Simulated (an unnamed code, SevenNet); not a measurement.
For SiS2 (I-42d, No. 122; start mp-7583; the tetragonal high-pressure form, here at zero pressure; the ambient phase is orthorhombic), the machine-learned potential SevenNet-0 (trained on PBE and PBE+U data) gives:

| Property | Value |
|---|---|
| lattice constant a | 5.652 Å |
| c axis length | 8.720 Å |

Question: What does PBEsol in the unnamed code (PAW) give for the same quantities?

Answer: 
- lattice constant a: 5.502 Å (decreases by 2.7 %)
- lattice parameter c: 8.604 Å (falls by 1.3 %)

Changes are worked out from the printed values.

Unless a cell is named, each level is at its own relaxed cell (SevenNet-0 23.22, PBEsol 21.71 Å³/atom).

Caveats: the relaxation could not lower the start's symmetry, so the cell can be a saddle point above a distorted one (SevenNet-0, PBEsol). The unnamed code's density-functional and Hartree–Fock values are scalar-relativistic unless marked +SOC, with PAW data made under PBE.

A start named mp-… is a Materials Project structure, which can be a computed phase never made.

The unnamed code is a first-principles code.
